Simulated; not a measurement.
The parent structure is MgSe in the rock salt structure (space group Fm-3m, No. 225; a = 5.472 Å).

One thing is altered: Pt replaces 25.0 % of the Se, ordered in a cell of 8 atoms (starting symmetry I4/mmm) and fully relaxed.

The other end (x = 1) is MgPt in the rock salt structure (space group Fm-3m, No. 225; a hypothetical phase, not in the database extracts checked): 18.25 Å³/atom, gap zero; this end may not be an ambient phase.

Levels (PAW): r2SCAN (500 eV, without spin-orbit coupling); HSE06 (420 eV, scalar-relativistic without spin-orbit coupling).

The geometry is relaxed with r2SCAN.

| Item | Value |
|---|---|
| r2SCAN band gap | 2.02 eV |

Q: How does going to HSE06 change the band gap?

A: The band gap goes up by 0.02 eV, from 2.02 eV to 2.04 eV.

Single points use the geometry relaxed with r2SCAN. HSE06 gaps are upper bounds (no full band path). These are small ordered cells, not random alloys; other orderings at the same x differ. Spin-orbit coupling, missing from the scalar runs, can matter with Pt. No phonon test of stability was made. All final runs are without spin polarisation.
